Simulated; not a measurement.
Bi2Te2Se (R-3m, No. 166, 5 atoms in the cell; start mp-29666) was calculated with PBEsol (plane waves, PAW).

Run with plane-wave cutoff 520 eV, 10×10×10 k mesh, Fermi–Dirac smearing 0.01 eV, scalar-relativistic PAW data made under PBE.

Cell (relaxed at this level):

```cif
data_Bi2SeTe2
_chemical_formula_sum 'Bi2 Te2 Se1'
_space_group_name_H-M_alt 'P 1'
_space_group_IT_number 1
_cell_length_a 10.25624
_cell_length_b 10.25624
_cell_length_c 10.25624
_cell_angle_alpha 24.136
_cell_angle_beta 24.136
_cell_angle_gamma 24.136
loop_
_space_group_symop_operation_xyz
  'x, y, z'
loop_
_atom_site_label
_atom_site_type_symbol
_atom_site_fract_x
_atom_site_fract_y
_atom_site_fract_z
_atom_site_occupancy
Bi1 Bi 0.60560 0.60560 0.60560 1
Bi2 Bi 0.39440 0.39440 0.39440 1
Te1 Te 0.21312 0.21312 0.21312 1
Te2 Te 0.78688 0.78688 0.78688 1
Se1 Se 0.00000 0.00000 0.00000 1
```

### Question
Predict the band gap and bulk modulus B0.

### Answer

* **band gap**: 0.03 eV (under three smearing widths, so not firm)
* **bulk modulus B0**: 31.8 GPa

Note: the relaxation could not lower the start's symmetry, so the cell can be a saddle point above a distorted one; the bulk modulus is −V dP/dV from two relaxed cells at ±2 % in volume.

Spin–orbit coupling is not included. Bi2Te2Se is a topological insulator: the coupling inverts the band edges at Γ and opens an inverted gap, so the 0.03 eV here is not the gap of the real material.

A start named mp-… is a Materials Project structure, which need not be a measured phase.

The program is a quantum-chemistry and plane-wave code.
